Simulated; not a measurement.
A set of cells, compared by their work function (top / bottom face where they differ).

Cell A: a slab of Ru (hcp, P6₃/mmc) cut along (0001), 33 atoms, hexagonal cell of 5.44 Å (25.7 Å²), symmetry P3m1, 16.0 Å thick under 17 Å of vacuum, in-plane vectors held at the crystal's; planes from bottom to top: Ru4 × 8 | N; added, foreign or displaced atoms, above the top plane: N bound to 3 Ru at 1.93 Å; spin state with PBE: run without spin, k-point mesh 8×8×1.
```
CELL_PARAMETERS angstrom
      5.44387     0.00000     0.00000
      2.72194     4.71453     0.00000
      0.00000     0.00000    32.50795
ATOMIC_POSITIONS crystal
  Ru 0.83344 0.33313 0.24973
  Ru 0.33333 0.33333 0.24964
  Ru 0.83344 0.83344 0.24973
  Ru 0.33313 0.83344 0.24973
  Ru 0.00000 0.00000 0.31292
  Ru 0.50013 0.99974 0.31317
  Ru 0.99974 0.50013 0.31317
  Ru 0.50013 0.50013 0.31317
  Ru 0.83333 0.33335 0.37948
  Ru 0.33333 0.33333 0.37905
  Ru 0.83333 0.83333 0.37948
  Ru 0.33335 0.83333 0.37948
  Ru 0.00000 0.00000 0.44507
  Ru 0.50010 0.99980 0.44559
  Ru 0.99980 0.50010 0.44559
  Ru 0.50010 0.50010 0.44559
  Ru 0.83291 0.33417 0.51153
  Ru 0.33333 0.33333 0.51091
  Ru 0.83291 0.83291 0.51153
  Ru 0.33417 0.83291 0.51153
  Ru 0.00000 0.00000 0.57567
  Ru 0.50074 0.99851 0.57758
  Ru 0.99851 0.50074 0.57758
  Ru 0.50074 0.50074 0.57758
  Ru 0.83211 0.33578 0.64450
  Ru 0.33333 0.33333 0.64207
  Ru 0.83211 0.83211 0.64450
  Ru 0.33578 0.83211 0.64450
  Ru 0.00000 0.00000 0.70661
  Ru 0.50737 0.98525 0.70923
  Ru 0.98525 0.50737 0.70923
  Ru 0.50737 0.50737 0.70923
  N  0.33333 0.33333 0.74053
```

Cell B: a slab of Ru (hcp, P6₃/mmc) cut along (0001), 9 atoms, hexagonal cell of 2.72 Å (6.4 Å²), symmetry P3m1, 16.2 Å thick under 16 Å of vacuum, in-plane vectors held at the crystal's; planes from bottom to top: Ru × 8 | N; added, foreign or displaced atoms, above the top plane: N bound to 3 Ru at 1.97 Å; spin state with PBE: run without spin, k-point mesh 20×20×1.
```
Ru8N
1.0
    2.72194     0.00000     0.00000
    1.36097     2.35727     0.00000
    0.00000     0.00000    32.50795
Ru N
8 1
Direct
  0.66667   0.66667   0.24941
  0.00000   0.00000   0.31282
  0.66667   0.66667   0.37890
  0.00000   0.00000   0.44550
  0.66667   0.66667   0.51156
  0.00000   0.00000   0.57677
  0.66667   0.66667   0.64342
  0.00000   0.00000   0.71225
  0.66667   0.66667   0.74854
```

All numbers come from an electronic-structure code, plane waves with PAW, the program's default PAW set, cutoff 420 eV, 500 eV for r2SCAN. The structures are at rest with PBE, within the held lattices; other levels are single points on them. Neutral cells; Fermi-Dirac smearing of at most 0.10 eV in the solids, energies taken to zero width. The lattices are those relaxed with PBE, so at other levels the solids can be strained, which adds to the spread. Larger cells are relaxed from a start prepared with the learned potential CHGNet, on a coarser mesh till forces fall under 0.03 eV/Å, which some starts already meet. The structures are the rest points that the relaxations reached, not proven lowest. No Hubbard U is applied. No correction for cell size. Spin-orbit coupling is left out. A dispersion term ran beside these levels; it doesn't touch the electrons. Vacuum level less Fermi level; the slabs are metallic.

### Question
Give the work function (top / bottom face where they differ) (eV) at the level PBE, cell by cell.

### Answer
```json
[
 {"cell": "A", "PBE": "5.30 / 4.98"},
 {"cell": "B", "PBE": "6.98 / 5.00"}
]
```

With PBE the top face's value of B exceeds that of A by 1.68 eV.

### Question
Does the picture change with the functional?

### Answer
```csv
system,r2SCAN
A,5.34 / 4.98
B,7.20 / 5.01
```

With r2SCAN the top face's value of B exceeds that of A by 1.86 eV.
